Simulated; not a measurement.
## Several settings converged on La2O3 (P3m1, 5 atoms in the cell)

```yaml
crystal:
  lattice:
    - [1.97985, -3.42920, 0.00000]
    - [1.97985, 3.42920, 0.00000]
    - [0.00000, 0.00000, 6.16065]
  atoms:
    - { symbol: La, position: [0.33333, 0.66667, 0.25512] }
    - { symbol: La, position: [0.66667, 0.33333, 0.75300] }
    - { symbol: O, position: [0.00000, 0.00000, 0.00000] }
    - { symbol: O, position: [0.33333, 0.66667, 0.64700] }
    - { symbol: O, position: [0.66667, 0.33333, 0.35300] }
```

Base method: PBE (plane waves, PAW).

Base settings: basis.ecutwfc = 420 eV; kpoints.mp_grid.grid = 7 7 4; hamiltonian.xc = pbe; hamiltonian.pseudopotentials = {kind: paw} (the program's default PAW files); scf.occupations.method = fermi_dirac; scf.occupations.width = 0.05 eV.

The count of work is k-points × plane waves × bands × iterations; it is no time. 

**The cutoff for other potential files**

Level: DFT, PBE, plane waves, harder PAW files (source: dft).

In this ladder: hamiltonian.pseudopotentials = {kind: paw, source: dft}.

The second cell is the first with its lattice scaled by 0.98.

The mesh stays at the base's, so the ladder's end is converged at best in this setting alone.

The first pressure column holds the program's estimate of the finite-basis (Pulay) stress, which hides part of the cutoff error; the other is without it.

Only quantities that move along the ladder and can be compared are tabulated.

| basis.ecutwfc | free energy less the last step's (meV/atom) | energy of the compressed cell less the first (meV/atom) | pressure (GPa) | pressure without the Pulay estimate (GPa) | largest difference of a force vector from the last step's (eV/Å) | count of work / last |
|---|---|---|---|---|---|---|
| 420 eV | 1136.16 | 22.03 | 0.25 | -40.82 | 0.079 | 0.12 |
| 510 eV | 319.58 | 25.12 | -0.09 | -15.42 | 0.033 | 0.15 |
| 650 eV | 33.13 | 24.93 | -0.11 | -2.58 | 0.002 | 0.21 |
| 790 eV | 1.87 | 24.98 | -0.11 | -0.32 | 0.000 | 0.27 |
| 930 eV | 0.32 | 24.97 | -0.11 | -0.11 | 0.000 | 0.35 |
| 1115 eV | 0.19 | 24.97 | -0.11 | -0.11 | 0.000 | 0.47 |
| 1395 eV | 0.11 | 24.96 | -0.11 | -0.11 | 0.000 | 0.65 |
| 1860 eV | 0.00 | 24.96 | -0.11 | -0.11 | 0.000 | 1.0 |

Coarsest basis.ecutwfc that holds the pressure without the Pulay estimate within 0.1 GPa of the last step, with all finer ones: 930 eV, at 0.35 of the last step's count of work; the step before is off by 0.21 GPa.

Coarsest basis.ecutwfc that holds the pressure within 0.05 GPa of the last step, with all finer ones: 510 eV, at 0.15 of the last step's count of work; the step before is off by 0.36 GPa.

Coarsest basis.ecutwfc that holds the forces within 0.02 eV/Å of the last step, with all finer ones: 650 eV, at 0.21 of the last step's count of work; the step before is off by 0.033 eV/Å.

The energy difference between the two cells stays within 1 meV/atom of the last step's from 510 eV on, the total only from 930 eV on: much of the error is common to both cells and cancels.

At the lowest cutoff the pressure without the Pulay estimate lies 40.7 GPa under the last step's, the usual sign of Pulay stress in an incomplete plane-wave basis.

**The density cutoff**

The mesh stays at the base's, so the ladder's end is converged at best in this setting alone.

Only quantities that move along the ladder and can be compared are tabulated.

| basis.ecutrho_ratio | free energy less the last step's (meV/atom) | pressure (GPa) |
|---|---|---|
| 2 | -3.63 | 0.28 |
| 3 | 0.10 | -0.15 |
| 4 | 0.01 | -0.14 |
| 5 | 0.01 | -0.14 |
| 6 | 0.00 | -0.14 |
| 8 | 0.00 | -0.14 |
| 10 | 0.00 | -0.14 |
| 12 | 0.00 | -0.14 |
| 16 | 0.00 | -0.14 |

Coarsest basis.ecutrho_ratio that holds the pressure within 0.05 GPa of the last step, with all finer ones: 3; the step before is off by 0.43 GPa.

Coarsest basis.ecutrho_ratio that holds the free energy within 2 meV/atom of the last step, with all finer ones: 3; the step before is off by 3.6 meV/atom.

On the base run: the starting cell has typed, rounded lattice constants, without a prior relaxation at this level. Its lattice was rescaled by up to half a per cent. One atom was moved a little off its site on purpose.

Keys are those of the program.
